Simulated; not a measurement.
# Step by step: surface energy of the Os(0001) slab, the mean of its two faces

Subject: the surface energy of the Os(0001) slab, the mean of its two faces. Reaction: 12 Os (hcp) → cell A.

A: a slab of Os (hcp, P6₃/mmc) cut along (0001), 12 atoms, hexagonal cell of 2.75 Å (6.6 Å²), symmetry P-3m1 within 0.02 Å, 23.8 Å thick under 16 Å of vacuum, in-plane vectors held at the crystal's; planes from bottom to top: Os × 12; all atoms within 0.5 Å of the crystal's sites, in a cell too small to show a reconstruction; spin state with PBE: run without spin.

Setting: static, neutral cells (PAW) whose structures rest at the PBE level. The program runs with its default PAW set. Other levels take these structures. The lattices are those relaxed with PBE, so at other levels the solids can be strained, which adds to the spread. A dispersion term (D3(BJ), or D4 for r2SCAN) was computed beside these levels and is taken off wherever the name lacks it. Spin-orbit coupling is left out.

Total energies of the cells in eV, at zero smearing width. They compare only within one column; the weights balance every element.

| cell | atoms | weight | r2SCAN | PBE+D3(BJ) |
|---|---|---|---|---|
| A: Os(0001) slab | 12 | +1 | -136768.85432 | -136619.08883 |
| Os (hcp) | 2 | −6 | -22795.25299 | -22770.37891 |

r2SCAN: (-136768.85432) − 6 × (-22795.25299) = 2.6636 eV; dividing by 2 × 6.571 Å² and converting at 16.022 J/m² per eV/Å² gives 3.25 J/m².

PBE+D3(BJ): (-136619.08883) − 6 × (-22770.37891) = 3.1846 eV; dividing by 2 × 6.571 Å² and converting at 16.022 J/m² per eV/Å² gives 3.88 J/m².
